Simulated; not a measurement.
Starting geometry of a relaxation of a model of amorphous Si₂₀B₁₀N₃₀Hf, as a machine-learned potential (CHGNet) left it. It is a model cell: composition and starting density were chosen by hand, and all elements were melted together. Formal charges leave 24 electrons over.

```yaml
crystal:
  lattice:
    - [9.20574, 0.00000, 0.00000]
    - [0.00000, 9.20574, 0.00000]
    - [0.00000, 0.00000, 9.20574]
  atoms:
    - { symbol: Si, position: [0.99461, 0.50141, 0.94048] }
    - { symbol: Si, position: [0.16417, 0.31354, 0.91577] }
    - { symbol: Si, position: [0.09450, 0.60711, 0.16977] }
    - { symbol: Si, position: [0.50143, 0.58261, 0.58597] }
    - { symbol: Si, position: [0.18014, 0.09827, 0.66813] }
    - { symbol: Si, position: [0.01964, 0.17424, 0.19997] }
    - { symbol: Si, position: [0.33557, 0.88651, 0.91668] }
    - { symbol: Si, position: [0.01929, 0.84320, 0.11476] }
    - { symbol: Si, position: [0.47642, 0.40733, 0.86614] }
    - { symbol: Si, position: [0.91382, 0.73002, 0.42610] }
    - { symbol: Si, position: [0.31983, 0.16854, 0.09185] }
    - { symbol: Si, position: [0.62290, 0.64303, 0.30961] }
    - { symbol: Si, position: [0.52863, 0.91701, 0.10999] }
    - { symbol: Si, position: [0.94490, 0.70669, 0.77061] }
    - { symbol: Si, position: [0.75678, 0.14281, 0.55346] }
    - { symbol: Si, position: [0.81172, 0.05437, 0.86095] }
    - { symbol: Si, position: [0.29988, 0.54721, 0.30885] }
    - { symbol: Si, position: [0.57267, 0.20054, 0.27970] }
    - { symbol: Si, position: [0.78946, 0.09547, 0.09855] }
    - { symbol: Si, position: [0.98785, 0.93501, 0.64102] }
    - { symbol: B, position: [0.28081, 0.17930, 0.38652] }
    - { symbol: B, position: [0.78452, 0.43948, 0.68460] }
    - { symbol: B, position: [0.10210, 0.69826, 0.94907] }
    - { symbol: B, position: [0.92502, 0.21609, 0.77343] }
    - { symbol: B, position: [0.68811, 0.40773, 0.43813] }
    - { symbol: B, position: [0.54140, 0.70195, 0.01078] }
    - { symbol: B, position: [0.36269, 0.60281, 0.85035] }
    - { symbol: B, position: [0.64845, 0.83865, 0.53594] }
    - { symbol: B, position: [0.83299, 0.41595, 0.19762] }
    - { symbol: B, position: [0.05241, 0.11862, 0.48240] }
    - { symbol: N, position: [0.52931, 0.76358, 0.60505] }
    - { symbol: N, position: [0.65327, 0.99299, 0.57516] }
    - { symbol: N, position: [0.12112, 0.17715, 0.35688] }
    - { symbol: N, position: [0.84771, 0.25565, 0.18779] }
    - { symbol: N, position: [0.34669, 0.98092, 0.08626] }
    - { symbol: N, position: [0.00208, 0.74983, 0.58744] }
    - { symbol: N, position: [0.46421, 0.56902, 0.39670] }
    - { symbol: N, position: [0.67322, 0.48683, 0.57926] }
    - { symbol: N, position: [0.31990, 0.13792, 0.52845] }
    - { symbol: N, position: [0.72585, 0.48078, 0.29990] }
    - { symbol: N, position: [0.48090, 0.56948, 0.95920] }
    - { symbol: N, position: [0.94302, 0.00492, 0.15833] }
    - { symbol: N, position: [0.01410, 0.74561, 0.27637] }
    - { symbol: N, position: [0.29210, 0.00241, 0.78319] }
    - { symbol: N, position: [0.63187, 0.04764, 0.19109] }
    - { symbol: N, position: [0.52508, 0.84185, 0.93125] }
    - { symbol: N, position: [0.73045, 0.76332, 0.41955] }
    - { symbol: N, position: [0.65818, 0.25040, 0.43434] }
    - { symbol: N, position: [0.35726, 0.28873, 0.94468] }
    - { symbol: N, position: [0.08562, 0.23634, 0.76316] }
    - { symbol: N, position: [0.91452, 0.04918, 0.50008] }
    - { symbol: N, position: [0.38630, 0.51301, 0.71916] }
    - { symbol: N, position: [0.25593, 0.71683, 0.88589] }
    - { symbol: N, position: [0.38620, 0.21009, 0.26847] }
    - { symbol: N, position: [0.86550, 0.53286, 0.78492] }
    - { symbol: N, position: [0.93447, 0.50191, 0.11779] }
    - { symbol: N, position: [0.81932, 0.28276, 0.67459] }
    - { symbol: N, position: [0.14225, 0.21545, 0.07294] }
    - { symbol: N, position: [0.88253, 0.88570, 0.79277] }
    - { symbol: N, position: [0.57976, 0.73996, 0.15954] }
    - { symbol: Hf, position: [0.43947, 0.96773, 0.62226] }
```

These are PBE, scalar-relativistic without spin-orbit coupling (plane waves to 420 eV, PAW) values and carry that method's errors. Sampling: the zone centre alone; Fermi-Dirac width 0.02 eV; no spin polarisation. The cell may change its shape at fixed volume.

Neighbours within Si-Si 2.60 Å, Si-B 2.28 Å, Si-N 2.06 Å, Si-Hf 2.89 Å, B-B 1.97 Å, B-N 1.74 Å, B-Hf 2.60 Å, N-N 1.70 Å, N-Hf 2.71 Å, Hf-Hf 3.34 Å count as bonded. Two cations that share two anions don't count as bonded, nor two that share one unless they lie closer than Si-Si 2.38 Å, Si-B 2.09 Å, Si-Hf 2.81 Å, B-B 1.80 Å, B-Hf 2.53 Å, Hf-Hf 3.25 Å.

### Question
What does the relaxation do?

### Answer
The energy falls by 146 meV/atom in 65 steps, and the largest force component goes from 3.16 to 0.023 eV/Å. The calculation finished and met its thresholds. Stress components of up to 1.2 GPa stay. Mean coordination at one set of cut-offs (metal atoms count anions alone where O, N, F or Cl are present): Si 3.80 to 3.75, B 3.20 to 3.20, N 3.00 to 3.03, Hf 4.00 to 4.00. A later run seeded with moments lost them.

### Question
Which 12 atoms move most, and how (Å, apart from the cell's own change and a common shift)?

### Answer

| atom | dx | dy | dz |
|---|---|---|---|
| Si17 | 0.04 | 0.62 | 1.52 |
| Si20 | -1.07 | 0.18 | 0.42 |
| Si19 | -0.83 | 0.78 | -0.22 |
| Si9 | 0.17 | -0.81 | 0.48 |
| Hf61 | 0.44 | 0.64 | 0.52 |
| Si10 | -0.05 | 0.91 | -0.11 |
| N52 | 0.12 | 0.66 | -0.61 |
| Si16 | 0.50 | -0.02 | 0.69 |
| Si4 | 0.50 | 0.44 | 0.02 |
| N31 | 0.41 | 0.50 | 0.13 |
| N59 | -0.43 | -0.05 | 0.46 |
| N36 | -0.51 | 0.34 | 0.15 |
